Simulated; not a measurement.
```
CELL_PARAMETERS angstrom
      3.27948     0.00000     0.00000
     -1.63974     2.84012     0.00000
      0.00000     0.00000    18.28890
ATOMIC_POSITIONS crystal
  Zn 0.33333 0.66667 0.00038
  O  0.33333 0.66667 0.10733
  Zn 0.66667 0.33333 0.14645
  O  0.66667 0.33333 0.25215
  Cd 0.33333 0.66667 0.31109
  O  0.33333 0.66667 0.42892
  Cd 0.66667 0.33333 0.48800
  O  0.66667 0.33333 0.60590
  Cd 0.33333 0.66667 0.66488
  O  0.33333 0.66667 0.78292
  Cd 0.66667 0.33333 0.84184
  O  0.66667 0.33333 0.96150
```

Level of theory: PBE (plane waves to 420 eV, PAW). Spin–orbit coupling is left out; PBE gaps are too small against experiment. Its k-point mesh 12×12×2, Fermi–Dirac width 0.01 eV.

### Question
This cell holds two materials in layers. Name them, and give its gap.

### Answer
A (0001) superlattice of 2 layers of ZnO and 4 of CdO (both in the wurtzite type), in-plane lattice that of ZnO; the cell holds Zn2O6Cd4 (CdO held in this type, which need not be the stable form).
| Property | Value |
|---|---|
| strain of bulk CdO held on this lattice, in plane and along the normal | -10.64 %, then +11.66 % |
| PBE gap of the superlattice over the mesh and listed points off it | under 0.05 eV |
